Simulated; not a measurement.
For CsCl-type PdIn, PBE-D3(BJ) (plane waves, PAW) gives:

| Quantity | Result |
|---|---|
| lattice constant a | 3.260 Å |
| enthalpy of formation | -0.523 eV/atom |

Task: What does PBE0 (plane waves, PAW) give for the same quantities?

Result: 
- lattice constant a: 3.268 Å (grows by 0.2 %)
- formation enthalpy: -0.757 eV/atom (moves by -0.234 eV/atom)

Changes are worked out from the printed values.

Unless a cell is named, each level is at its own relaxed cell (PBE-D3(BJ) 17.33, PBE0 17.45 Å³/atom).

Levels without +SOC leave out spin–orbit coupling, which shifts energies and cells of such heavy elements.

The program's density-functional and Hartree–Fock values are scalar-relativistic unless marked +SOC, with PAW data made under PBE.
